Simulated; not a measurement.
Terminations of the (117) surface of germanium, measured from the surface '3 pairs of surface atoms bonded, Cl on every dangling bond'. Atoms come from or go to: Cl: ½ Cl2(g), H: ½ H2(g). ΔE is the energy of forming the row's surface from that one (negative: more stable at these reservoirs); the vacuum level's shift is aligned on the shared bottom. No zero-point or thermal terms. These are constructed structures in small cells; real faces may alloy, dewet or reconstruct in larger ones, and not all known structures of the face are among them. Slabs of about 14 Å with all that they carry, Fermi-Dirac smearing of 0.025 eV. Bottom of the slabs: built like the top, H on every dangling bond, free. Relaxed from the named starts with such symmetry as they have, on meshes of like density; energies extrapolated to zero smearing; no spin-orbit coupling, no U. Spin-polarised runs, if any, are marked in brackets, and their order is one that fits the cell; the others ran without spin. A dash marks a value that is undefined for that row (no clear gap, or no work function of a gapped slab) or was not read reliably on its mesh.

Calculation: PBE (plane waves to 420 eV, PAW).

| surface | atoms added per 1x1 | ΔE per 1x1 (eV) | slab gap (eV) | shift of the vacuum level (eV) |
|---|---|---|---|---|
| 3 pairs of surface atoms bonded, Cl on every dangling bond | none | 0.00 | 0.72 | 0.00 |
| 3 pairs of surface atoms bonded, H on all but both atoms of one pair (paired Ge at depth 0.6 Å) | -4 Cl, +3 H | 6.06 | 0.61 | -1.56 |
| 3 pairs of surface atoms bonded, Cl on a paired Ge at depth 0.8 Å, H on the other 7 dangling bonds | -3.5 Cl, +3.5 H | 4.78 | 0.93 | -1.27 |
| 3 pairs of surface atoms bonded, H on 7 of 8 dangling bonds, none on a paired Ge at depth 0.8 Å [spin, 1.0 μB a cell] | -4 Cl, +3.5 H | 5.89 | – | -1.53 |
| 3 pairs of surface atoms bonded, H on all but both atoms of one pair (paired Ge at depth 0.0 Å) | -4 Cl, +3 H | 6.03 | 0.54 | -1.59 |
| 3 pairs of surface atoms bonded, Cl on both atoms of one pair (paired Ge at depth 0.0 Å), H elsewhere | -3 Cl, +3 H | 4.05 | 0.89 | -0.93 |
| 3 pairs of surface atoms bonded, Cl on a paired Ge at depth 0.0 Å, H on the other 7 dangling bonds | -3.5 Cl, +3.5 H | 4.78 | 0.92 | -1.16 |
| 3 pairs of surface atoms bonded, no caps | -4 Cl | ___ | – | -1.58 |
| 3 pairs of surface atoms bonded, Cl on both atoms of one pair (paired Ge at depth 0.6 Å), H elsewhere | -3 Cl, +3 H | ___ | 0.96 | -0.97 |
| unpaired: 0 pairs of surface atoms bonded, H on every dangling bond | -4 Cl, +7 H | 5.82 | 0.98 | -1.56 |
| 3 pairs of surface atoms bonded, Cl on a paired Ge at depth 0.6 Å, H on the other 7 dangling bonds | -3.5 Cl, +3.5 H | 4.78 | 0.96 | -1.22 |

Some entries are withheld; supply them.


- 3 pairs of surface atoms bonded, no caps, ΔE per 1x1 (eV): 7.35
- 3 pairs of surface atoms bonded, Cl on both atoms of one pair (paired Ge at depth 0.6 Å), H elsewhere, ΔE per 1x1 (eV): 4.06
